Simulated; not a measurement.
Start of a relaxation of (AlAs)7/(MgS)7 zinc blende (110) superlattice on AlAs (MgS held in this type, which need not be the stable form):

```yaml
crystal:
  lattice:
    - [4.05122, 0.00000, 0.00000]
    - [0.00000, 5.72716, 0.00000]
    - [0.00000, 0.00000, 28.23235]
  atoms:
    - { symbol: Al, position: [0.00000, 0.00000, 0.00000] }
    - { symbol: As, position: [0.50000, 0.25000, 0.00000] }
    - { symbol: Al, position: [0.50000, 0.50000, 0.07175] }
    - { symbol: As, position: [0.00000, 0.75000, 0.07175] }
    - { symbol: Al, position: [0.00000, 0.00000, 0.14350] }
    - { symbol: As, position: [0.50000, 0.25000, 0.14350] }
    - { symbol: Al, position: [0.50000, 0.50000, 0.21524] }
    - { symbol: As, position: [0.00000, 0.75000, 0.21524] }
    - { symbol: Al, position: [0.00000, 0.00000, 0.28699] }
    - { symbol: As, position: [0.50000, 0.25000, 0.28699] }
    - { symbol: Al, position: [0.50000, 0.50000, 0.35874] }
    - { symbol: As, position: [0.00000, 0.75000, 0.35874] }
    - { symbol: Al, position: [0.00000, 0.00000, 0.43049] }
    - { symbol: As, position: [0.50000, 0.25000, 0.43049] }
    - { symbol: Mg, position: [0.50000, 0.50000, 0.50192] }
    - { symbol: S, position: [0.00000, 0.75000, 0.50192] }
    - { symbol: Mg, position: [0.00000, 0.00000, 0.57302] }
    - { symbol: S, position: [0.50000, 0.25000, 0.57302] }
    - { symbol: Mg, position: [0.50000, 0.50000, 0.64413] }
    - { symbol: S, position: [0.00000, 0.75000, 0.64413] }
    - { symbol: Mg, position: [0.00000, 0.00000, 0.71524] }
    - { symbol: S, position: [0.50000, 0.25000, 0.71524] }
    - { symbol: Mg, position: [0.50000, 0.50000, 0.78635] }
    - { symbol: S, position: [0.00000, 0.75000, 0.78635] }
    - { symbol: Mg, position: [0.00000, 0.00000, 0.85746] }
    - { symbol: S, position: [0.50000, 0.25000, 0.85746] }
    - { symbol: Mg, position: [0.50000, 0.50000, 0.92857] }
    - { symbol: S, position: [0.00000, 0.75000, 0.92857] }
```

All values below come from PBE (plane waves to 420 eV, PAW). No spin–orbit coupling. Its k-point mesh 6×4×1, Fermi–Dirac width 0.01 eV.

Held fixed: cell quantities a, b, angles; free forces relaxed under 0.02 eV/Å.

Problem. What does it relax into, and how much energy is released?

Solution. The energy falls by 0.268 eV, and the end has space group Pmm2, which the start had and the run cannot lower.

```yaml
crystal:
  lattice:
    - [4.05122, 0.00000, 0.00000]
    - [0.00000, 5.72716, 0.00000]
    - [0.00000, 0.00000, 28.20096]
  atoms:
    - { symbol: Al, position: [0.00000, 0.98410, 0.00139] }
    - { symbol: As, position: [0.50000, 0.22647, 0.99971] }
    - { symbol: Al, position: [0.50000, 0.46715, 0.07187] }
    - { symbol: As, position: [0.00000, 0.71845, 0.07097] }
    - { symbol: Al, position: [0.00000, 0.96958, 0.14315] }
    - { symbol: As, position: [0.50000, 0.21949, 0.14374] }
    - { symbol: Al, position: [0.50000, 0.46958, 0.21524] }
    - { symbol: As, position: [0.00000, 0.71973, 0.21524] }
    - { symbol: Al, position: [0.00000, 0.96958, 0.28733] }
    - { symbol: As, position: [0.50000, 0.21949, 0.28675] }
    - { symbol: Al, position: [0.50000, 0.46715, 0.35862] }
    - { symbol: As, position: [0.00000, 0.71845, 0.35952] }
    - { symbol: Al, position: [0.00000, 0.98410, 0.42909] }
    - { symbol: As, position: [0.50000, 0.22647, 0.43078] }
    - { symbol: Mg, position: [0.50000, 0.51694, 0.50117] }
    - { symbol: S, position: [0.00000, 0.77274, 0.50101] }
    - { symbol: Mg, position: [0.00000, 0.03328, 0.57243] }
    - { symbol: S, position: [0.50000, 0.27873, 0.57411] }
    - { symbol: Mg, position: [0.50000, 0.53236, 0.64456] }
    - { symbol: S, position: [0.00000, 0.78052, 0.64373] }
    - { symbol: Mg, position: [0.00000, 0.03156, 0.71524] }
    - { symbol: S, position: [0.50000, 0.27950, 0.71524] }
    - { symbol: Mg, position: [0.50000, 0.53236, 0.78592] }
    - { symbol: S, position: [0.00000, 0.78052, 0.78676] }
    - { symbol: Mg, position: [0.00000, 0.03328, 0.85806] }
    - { symbol: S, position: [0.50000, 0.27873, 0.85638] }
    - { symbol: Mg, position: [0.50000, 0.51694, 0.92932] }
    - { symbol: S, position: [0.00000, 0.77274, 0.92947] }
```
